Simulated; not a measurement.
Step 7 of a relaxation of a melt-quenched model of amorphous Al48O80 on silicon (111). It is a model cell: composition and starting density were chosen by hand.

```xyz
192
Lattice="7.7358 0.0000 0.0000 0.0000 13.3987 0.0000 0.0000 0.0000 26.2531" Properties=species:S:1:pos:R:3 pbc="T T T"
Si     1.8046     1.1225    25.9085
Si    -0.3003     4.4032     0.0030
Si     2.4325     7.2770     0.4586
Si     0.2575     9.7985    26.3577
Si     5.8652     0.5318    25.6344
Si     3.5587     4.0558     0.2084
Si     6.0979     7.2536    -0.0244
Si     3.9050    10.7918     0.2584
Si     7.8502    12.0404     0.3662
Si     1.4677     3.1330     0.8753
Si     0.2571     6.4263     1.0739
Si     2.2775     9.5167     1.2496
Si     4.1749     0.1324     1.6087
Si     5.5529     3.8259     1.3142
Si     4.3698     6.1565     1.1984
Si     5.7532     9.3974     0.8340
Si     0.0854    13.1416     3.4270
Si     1.9234     3.1400     3.2957
Si     0.1459     6.5832     3.4413
Si     2.1108     9.8943     3.5750
Si     4.0159    13.4050     3.8636
Si     5.7973     3.2715     3.5885
Si     4.0286     6.5056     3.4956
Si     5.8965     9.8315     3.3009
Si     0.0323     2.0240     4.1555
Si     2.0527     5.3777     4.1445
Si     0.1102     8.8163     4.2539
Si     2.0365    12.1748     4.2858
Si     3.8488     2.2411     4.4255
Si     5.9603     5.4912     4.3354
Si     4.0232     8.7289     4.2584
Si     5.9222    12.0555     4.2633
Si     0.1170     2.0622     6.5625
Si     2.0774     5.4193     6.5280
Si     0.1065     8.8276     6.6626
Si     1.9583    12.2003     6.6479
Si     3.9275     2.1516     6.7718
Si     5.9179     5.5054     6.6657
Si     3.9867     8.7625     6.6177
Si     5.9125    12.1376     6.6146
Si     2.0188     0.9970     7.5829
Si     0.1114     4.3296     7.2368
Si     2.0360     7.6237     7.3891
Si     0.0637    11.0624     7.5128
Si     5.9209     1.0057     7.3872
Si     4.0000     4.3742     7.4662
Si     5.9247     7.7106     7.4855
Si     3.9140    11.0480     7.1962
Si     2.1004     1.0757    10.0467
Si     0.1488     4.4151     9.5533
Si     2.0475     7.6390     9.7914
Si    -0.0366    11.0511     9.8949
Si     6.0478     1.0764     9.7777
Si     3.9923     4.3722     9.8213
Si     5.8351     7.7930     9.8555
Si     3.8796    11.0530     9.4764
Si     0.1589    -0.1037    10.7425
Si     1.9805     3.4208    10.6417
Si     0.0290     6.5888    10.5021
Si     1.9993     9.9156    10.3577
Si     4.1586    13.2268    10.4327
Si     6.0439     3.3533    10.5356
Si     4.0057     6.5354    10.6556
Si     5.6352    10.0190    10.5872
Al     1.4329     6.0111    18.3821
Al     3.4929     1.3110    21.3883
Al     2.8185    12.4765    14.6093
Al     5.0571    10.2739    17.7934
Al     3.5448     5.0754    13.4142
Al     4.4291     8.8052    15.0122
Al     3.2378    13.1163    23.8713
Al     7.5760     4.7626    23.3340
Al     2.0684    11.4984    21.6391
Al     6.0355    12.8830    13.2972
Al     2.6678    11.7950    18.0381
Al     6.7287    10.7462    21.8137
Al     0.2333     5.9060    20.8729
Al     5.6898    10.6981    24.6772
Al     6.4513     7.6445    23.6791
Al     0.4573    11.3865    16.5199
Al     1.5318     8.9065    24.4353
Al     4.3846     4.1768    16.2736
Al     7.0835    10.0223    14.3078
Al     5.6535    12.2012    15.9161
Al     1.5926     0.8044    19.3076
Al     4.4750     0.8525    18.1537
Al     4.4273    10.9292    12.6465
Al     2.4766     8.3498    17.3323
Al     4.3020    12.2409    20.4489
Al     2.0292     6.1214    15.4036
Al     5.8679     3.9427    19.1574
Al     1.4153     3.1280    16.9486
Al     0.7673     3.2804    20.2872
Al     0.0617    13.1733    23.6420
Al     7.5135     7.4737    13.5682
Al     5.6643     2.8566    13.6695
Al     2.8836     5.7858    24.0829
Al     7.1979    11.6363    19.0750
Al     0.6626     4.3088    12.6244
Al     4.0464     9.2884    22.2640
Al     4.8605     6.6759    18.0442
Al     6.3354     8.4114    20.0617
Al     6.5611     0.9011    20.5359
Al     4.8591     4.2269    22.2059
Al     3.6466     6.3232    20.7795
Al     0.3708     1.0894    13.9723
Al     2.1194     9.7784    12.7672
Al     2.5840     2.4431    14.3322
Al     7.3401     8.0138    16.3853
Al     6.2670     1.9736    16.4311
Al     5.8200     1.8779    23.3336
Al     1.3146     8.6910    21.7274
O      5.7140     3.3617    15.3929
O      6.1644    11.9482    20.6120
O      2.5228    11.4744    13.1887
O      3.8287     4.5475    24.9117
O      3.8289     5.4649    15.1704
O      2.4114     9.6801    23.0980
O      0.9438     2.7814    13.6571
O      2.3131     1.2271    24.3659
O      7.6771     6.2482    12.2593
O      5.1781     9.1137    23.8019
O     -0.0646    -0.0036    12.4719
O      5.6938     7.8032    16.9964
O      6.5485    11.7067    17.3980
O      6.8034     2.6503    20.2031
O      5.0263    10.3299    15.9436
O      6.6869     6.1874    22.5390
O      3.2983     9.7658    17.9399
O      3.1153     6.8247    18.0040
O      1.8120     5.1947    13.7800
O      0.5872     4.3489    21.7093
O      0.3073     8.3632    23.2475
O      6.3581     9.7784    18.9460
O      2.9218     7.9369    15.6285
O      0.9624    13.0201    25.5645
O      4.4060    11.9296     1.3342
O      4.7528     0.7454    20.0054
O      7.3326    12.2361    15.0796
O      6.1595    11.0342    13.2483
O      3.6807    10.7640    21.2829
O      6.2678     1.2286    14.0394
O      0.2625     1.9967    16.1668
O      3.7472     9.3629    13.4626
O      2.6094     7.4646    24.9658
O      0.1274     9.7059    15.9285
O      0.1927     7.7161    20.5897
O      4.1316     6.2519    12.3066
O      2.3849    12.6130    20.1809
O      0.6666    10.4010    21.2211
O      2.2234    11.8521    16.1744
O      2.0260     5.7918    20.0872
O      4.7228    12.7447    11.9972
O      4.5968    12.5545    14.5031
O      3.7932     5.6657    22.5281
O      4.7769     4.6051    20.4565
O      2.7530     0.4441    17.9967
O      6.5361     3.6331    12.3079
O      6.1251     8.3738    14.3752
O      5.4277     1.0043     0.8706
O      0.3630     6.8895    15.1504
O      5.3600     2.5035    17.9718
O      2.8778     0.4555     0.6985
O      2.9772     2.9540    16.0248
O      1.4914     4.9793    16.8616
O      1.0148    11.2369    18.2806
O      4.3827    11.8963    18.5847
O      3.9361    11.5104    24.9203
O      0.0873    12.8782     1.7589
O      0.8189     7.6467    17.6833
O      1.3243     2.6985    18.6455
O      3.9158     3.2360    13.3933
O      3.9160    13.1848    22.1949
O      7.0476     1.2747    24.7428
O      0.5888     9.0767    13.3221
O      6.8808     0.7756    22.3072
O      5.1099     4.9532    17.7194
O      4.7608     0.7079    24.4510
O      7.6596     0.1215    19.3574
O      6.3457    12.3525    25.8033
O      1.2603     5.3487    24.1126
O      4.3857     2.4755    22.2956
O      1.5987    12.4749    23.0521
O      6.7064    11.5582    23.4024
O      5.3410     0.4550    16.6411
O      2.1331     0.7095    14.3083
O      6.2066     3.6299    23.2724
O      5.7874     9.2622    21.5023
O      1.9235     1.8386    20.8113
O      5.1189     7.1394    19.7658
O      7.4953     5.0648    19.2690
O      3.0145     7.9818    21.4095
```

Calculation: PBE, scalar-relativistic without spin-orbit coupling (plane waves to 420 eV, PAW). Sampling: a 2×1×1 Γ-centred mesh; Fermi-Dirac width 0.05 eV; no spin polarisation.

Problem. List the forces that the calculation returns.

Solution. 
```
atom      Fx     Fy     Fz
-----  -----  -----  -----
Si1     0.00   0.06   0.02
Si2     0.01   0.00  -0.04
Si3     0.04  -0.01   0.15
Si4    -0.02  -0.03  -0.01
Si5    -0.01   0.12   0.01
Si6     0.04   0.05  -0.09
Si7     0.06   0.00  -0.12
Si8    -0.01  -0.06   0.23
Si9    -0.05   0.05  -0.05
Si10   -0.03   0.04  -0.02
Si11   -0.08   0.03  -0.03
Si12    0.07  -0.08  -0.02
Si13   -0.11  -0.15   0.06
Si14    0.19  -0.08   0.01
Si15   -0.09   0.05  -0.01
Si16   -0.03  -0.03  -0.06
Si17   -0.03   0.02   0.02
Si18    0.01   0.04  -0.02
Si19    0.02   0.00   0.00
Si20    0.03   0.02   0.01
Si21    0.01   0.00   0.01
Si22   -0.04  -0.06  -0.02
Si23   -0.03  -0.01  -0.03
Si24   -0.02   0.05   0.02
Si25   -0.01   0.00   0.00
Si26    0.02  -0.01   0.01
Si27    0.01  -0.01   0.01
Si28   -0.01   0.00   0.00
Si29    0.02   0.01   0.04
Si30   -0.02   0.04  -0.02
Si31    0.01   0.00   0.00
Si32   -0.01  -0.03  -0.03
Si33    0.01  -0.02   0.01
Si34    0.00   0.01   0.00
Si35    0.01   0.02   0.02
Si36   -0.03  -0.01   0.02
Si37   -0.01  -0.01   0.00
Si38   -0.01   0.03   0.00
Si39    0.00  -0.01   0.02
Si40    0.00   0.01   0.02
Si41    0.00   0.02   0.00
Si42   -0.01   0.01  -0.01
Si43    0.00  -0.03  -0.02
Si44    0.00   0.00   0.02
Si45    0.00   0.01  -0.03
Si46    0.01  -0.01   0.00
Si47   -0.01  -0.02   0.00
Si48    0.01   0.02  -0.05
Si49    0.00  -0.04   0.03
Si50    0.01   0.00  -0.06
Si51    0.00   0.01   0.01
Si52   -0.01  -0.01  -0.02
Si53   -0.01  -0.01   0.00
Si54   -0.01   0.01   0.00
Si55   -0.01   0.03   0.01
Si56   -0.03   0.02   0.03
Si57    0.00   0.02   0.06
Si58    0.01   0.00  -0.02
Si59   -0.02  -0.02   0.10
Si60    0.03  -0.01   0.13
Si61    0.09  -0.10   0.18
Si62    0.02   0.03   0.11
Si63    0.00   0.00  -0.01
Si64    0.13  -0.13  -0.20
Al65   -0.01   0.01  -0.01
Al66    0.00  -0.09  -0.01
Al67    0.02   0.09  -0.11
Al68    0.05   0.00  -0.02
Al69   -0.01  -0.02  -0.01
Al70    0.06   0.02  -0.02
Al71   -0.03   0.06   0.03
Al72    0.44   0.01   0.33
Al73    0.01   0.06  -0.04
Al74    0.09  -0.11  -0.11
Al75    0.02  -0.04  -0.13
Al76   -0.01   0.07   0.07
Al77    0.04   0.09   0.03
Al78    0.07  -0.10  -0.03
Al79   -0.09   0.13   0.06
Al80    0.13  -0.09   0.07
Al81    0.03  -0.01   0.04
Al82    0.04  -0.02   0.03
Al83   -0.11  -0.23   0.02
Al84    0.06   0.01  -0.01
Al85    0.02   0.02  -0.03
Al86   -0.01   0.01  -0.04
Al87    0.13  -0.35  -0.17
Al88    0.06   0.02   0.02
Al89    0.01  -0.02   0.05
Al90    0.04  -0.01   0.03
Al91    0.04   0.09  -0.01
Al92   -0.04   0.00   0.10
Al93    0.03  -0.06   0.00
Al94    0.02   0.02   0.03
Al95   -0.03  -0.03   0.12
Al96   -0.10   0.06   0.05
Al97    0.09  -0.16  -0.05
Al98    0.06   0.03   0.00
Al99    0.03  -0.05   0.03
Al100  -0.08   0.06   0.10
Al101  -0.02   0.00  -0.05
Al102   0.05  -0.05   0.05
Al103   0.03  -0.02   0.05
Al104  -0.03  -0.01   0.07
Al105   0.01   0.01   0.00
Al106   0.07  -0.18  -0.06
Al107   0.05   0.09   0.04
Al108  -0.01   0.00   0.03
Al109   0.07   0.03   0.02
Al110   0.01  -0.01  -0.01
Al111  -0.02  -0.07   0.04
Al112   0.00  -0.03   0.07
O113   -0.03   0.04  -0.05
O114   -0.05   0.06  -0.03
O115    0.08   0.04   0.05
O116   -0.07   0.11   0.14
O117    0.04   0.01   0.00
O118    0.01  -0.07   0.02
O119   -0.03   0.02   0.00
O120   -0.01  -0.11   0.01
O121    0.02   0.09  -0.09
O122    0.00   0.02  -0.04
O123   -0.03   0.00  -0.08
O124   -0.02  -0.04  -0.01
O125   -0.09  -0.10  -0.04
O126   -0.04  -0.03  -0.02
O127   -0.03   0.03   0.06
O128    0.02   0.04   0.02
O129    0.01   0.03  -0.01
O130    0.00   0.00   0.06
O131   -0.09   0.05   0.02
O132    0.12  -0.08  -0.14
O133    0.05   0.00  -0.05
O134   -0.09   0.08  -0.09
O135   -0.04  -0.03   0.04
O136    0.06   0.02   0.00
O137   -0.08   0.09  -0.08
O138   -0.02   0.02   0.01
O139   -0.01   0.18   0.00
O140   -0.30   0.23  -0.18
O141   -0.05   0.03   0.00
O142    0.06  -0.06  -0.08
O143   -0.02   0.08   0.04
O144    0.04   0.03  -0.11
O145   -0.03   0.10   0.10
O146   -0.01   0.04  -0.08
O147   -0.02  -0.02  -0.01
O148   -0.03  -0.05   0.06
O149   -0.01   0.04   0.02
O150    0.07  -0.02   0.00
O151   -0.09  -0.01  -0.03
O152   -0.03  -0.01   0.02
O153   -0.11   0.17  -0.07
O154   -0.14   0.20   0.37
O155    0.02  -0.01  -0.11
O156   -0.06   0.05   0.00
O157   -0.03  -0.04  -0.01
O158   -0.05  -0.04  -0.10
O159   -0.02   0.02  -0.08
O160    0.01  -0.07  -0.07
O161    0.01  -0.02  -0.02
O162   -0.07  -0.02  -0.02
O163    0.07   0.08  -0.06
O164    0.05   0.02   0.00
O165    0.01   0.02   0.05
O166   -0.01   0.08   0.00
O167    0.02   0.01  -0.01
O168    0.06   0.04  -0.17
O169    0.02  -0.01  -0.03
O170   -0.02  -0.01   0.00
O171    0.06   0.04  -0.03
O172    0.06   0.00  -0.03
O173    0.02   0.03  -0.05
O174   -0.03  -0.01  -0.07
O175   -0.01  -0.04  -0.06
O176    0.00   0.02  -0.03
O177   -0.01   0.05   0.00
O178    0.03  -0.01   0.00
O179   -0.01  -0.01  -0.01
O180    0.02  -0.02   0.10
O181   -0.72  -0.08  -0.31
O182   -0.05   0.01   0.01
O183    0.01  -0.01  -0.02
O184   -0.03  -0.04  -0.02
O185    0.02  -0.02   0.05
O186    0.03  -0.13   0.09
O187    0.12   0.08   0.09
O188    0.08  -0.13   0.05
O189   -0.04  -0.01   0.05
O190   -0.02  -0.03  -0.01
O191    0.01   0.02   0.03
O192    0.05  -0.07  -0.04
```
(forces in eV/Å)
